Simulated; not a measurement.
## How far PBE and r2SCAN part for Ti, uniaxial stress, 2 GPa compression along z

The parent structure is Ti (space group P6/mmm, No. 191; a = 4.581 Å, c = 2.832 Å; a cell from a computed database, its experimental status unchecked; relaxed with 0.1 eV smearing). Axes: x lies along a and z along c of the hexagonal cell.

(Cell as relaxed with PBE.)

Levels (PAW, earlier PAW set): PBE (420 eV, without spin-orbit coupling); r2SCAN (500 eV, spin-orbit coupling left out).

Each level relaxes its own structure.

```csv
base,PBE,r2SCAN
volume per atom,17.16 Å³,17.03 Å³
lattice parameter a,4.581 Å,4.568 Å
band gap,zero,zero
```

One thing is altered: uniaxial stress, 2 GPa compression along z, with the cell and atoms free to relax against it.

| quantity | PBE | r2SCAN |
|---|---|---|
| shortest interatomic distance | 2.649 Å | … |
| mean lateral Poisson ratio | 0.19 | … |
| secant Young's modulus along z | 230 GPa | … |

Task: Given the PBE results, estimate those of r2SCAN.

Result: 
- shortest interatomic distance, r2SCAN: 2.641 Å
- mean lateral Poisson ratio, r2SCAN: 0.18
- secant Young's modulus along z, r2SCAN: 250 GPa

PBE's shortest interatomic distance lies 0.008 Å above r2SCAN's (0.3 %); PBE's secant Young's modulus along z lies 23.0 GPa below r2SCAN's. Neither level is exact; r2SCAN is the comparison here, not a measurement.

Load acts through the strain it causes; cell and atoms are relaxed under it. Stability under load was not tested beyond the relaxation. The final runs are not spin-polarised. This is not the structure that Ti has at room temperature and ambient pressure.
